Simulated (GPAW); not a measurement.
## What a tighter setting buys: kpts, SiOs (P2_13, 8 atoms in the cell)

Cell: a = 4.7290 Å, b = 4.7290 Å, c = 4.7290 Å, α = 90.00°, β = 90.00°, γ = 90.00°.

Method of the run: LDA (Perdew-Wang 92), GPAW PAW datasets LDA (gpaw-data 1.0.1) (plane waves; GPAW).

Base settings: mode = pw; ecut = 550 eV; xc = LDA; kpts = 5 5 5; mesh shift (steps) = 0 0 0; occupations.name = fermi-dirac; occupations.width = 0.1 eV; nbands = -12; convergence.density = 1e-05 e/electron; convergence.energy = 1e-05 eV/electron.

Misses are taken against the tightest run, 14 14 14, which need not be fully converged itself. The energy is the free energy per atom.

The count of work is k-points × plane waves × bands × iterations; it is no time, and leaves out set-up, grids and terms that scale otherwise. Core times come from one kind of shared machine and are given to one figure; runs under 30 s give none.

The starting cell comes from a database of published, mostly measured structures (it also holds non-ambient and calculated ones), without a prior relaxation at this level. Spin polarisation is off. In the base run, with a pressure of about -8 GPa the cell is away from its equilibrium volume at this level.

| kpts | energy less reference (meV/atom) | pressure less reference (GPa) | largest difference in the force on any atom (eV/Å) | count of work / reference | core time / reference (rough) |
|---|---|---|---|---|---|
| 1 1 1 | 574.58 | 7.39 | 0.570 | 0.0026 | – |
| 2 2 2 | 40.33 | 1.48 | 0.027 | 0.024 | – |
| 3 3 3 | -5.12 | -0.03 | 0.046 | 0.020 | – |
| 4 4 4 | -0.22 | 0.01 | 0.001 | 0.055 | – |
| 5 5 5 | 0.17 | 0.00 | 0.002 | 0.062 | – |
| 6 6 6 | 0.07 | -0.01 | 0.001 | 0.100 | 0.1 |
| 7 7 7 | 0.02 | 0.00 | 0.000 | 0.14 | 0.1 |
| 8 8 8 | 0.01 | -0.01 | 0.000 | 0.22 | 0.2 |
| 9 9 9 | 0.00 | 0.00 | 0.000 | 0.25 | 0.3 |
| 11 11 11 | 0.00 | 0.01 | 0.001 | 0.43 | 0.4 |
| 14 14 14 | 0.00 | 0.00 | 0.000 | 1.0 | 1 |

Coarsest setting among those run that, with all tighter ones, holds the energy within 20 meV/atom of the reference: 3 3 3, off by 5.1 meV/atom; it needs 0.020 of the reference's count of work.

Coarsest setting among those run that, with all tighter ones, holds the energy within 0.5 meV/atom of the reference: 4 4 4, off by 0.22 meV/atom; it needs 0.055 of the reference's count of work.

The step from 2 2 2 to 4 4 4: it takes the miss in the energy from 40 to 0.22 meV/atom, for 2.3 times the count of work.
